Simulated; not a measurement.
Structures of equal composition on the (111) surface of fcc Pd: a pseudomorphic layer of Pt in the host's stacking; a pseudomorphic layer of Pt in the other hollow. The slabs share one bottom face, and each structure is named by its start. These are constructed structures in small cells; real faces may alloy, dewet or reconstruct in larger ones, and not all known structures of the face are among them. Slabs of six Pd layers (about 11 Å) with the Pt layer on top, Fermi-Dirac smearing of 0.1 eV. Bottom of the slabs: a bare face, its two planes held. Relaxed from the named starts with such symmetry as they have, on meshes of like density; energies extrapolated to zero smearing; no spin-orbit coupling, no U. Spin-polarised runs, if any, are marked in brackets, and their order is one that fits the cell; the others ran without spin.

The numbers are results of PBE (plane waves to 420 eV, PAW), not measurements.

Order them by energy per 1x1 cell (lowest first) at the level PBE.

a pseudomorphic layer of Pt in the host's stacking (0.000 eV), a pseudomorphic layer of Pt in the other hollow (0.036 eV)
